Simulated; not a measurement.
**How far PBE and PBEsol part for Au, tensor shear ε_xz = −0.94 %**

The reference is Au in the fcc (Cu type) structure (space group Fm-3m, No. 225; a = 4.158 Å; relaxed with 0.1 eV smearing). Axes: x, y, z lie along the cube axes.

(Cell as relaxed with PBE.)

Levels (PAW, earlier PAW set): PBE (420 eV, spin-orbit coupling left out); PBEsol (420 eV, without spin-orbit coupling).

Each level relaxes its own structure.

```tsv
base	PBE	PBEsol
volume per atom	17.97 Å³	17.02 Å³
lattice parameter a	4.158 Å	4.083 Å
band gap	zero	zero
```

Perturbation: a pure shear with ε_xz = ε_zx = -0.0094, atoms relaxed at fixed cell.

```tsv
quantity	PBE	PBEsol
energy relative to the base (free energy F)	+0.4 meV/atom	+0.7 meV/atom
shortest interatomic distance	2.912 Å	2.860 Å
stress (xx, yy, zz, yz, xz, xy; compression positive)	(0.1, 0.0, 0.1, 0.0, 0.4, 0.0) GPa	(0.1, 0.0, 0.1, 0.0, 0.7, 0.0) GPa
```

PBE's energy relative to the base lies 0.3 meV/atom below PBEsol's; PBE's shortest interatomic distance lies 0.0526 Å above PBEsol's (1.8 %). Neither level is exact; PBEsol is the comparison here, not a measurement.

The cells carry an imposed strain or load. No phonon test of stability was made.
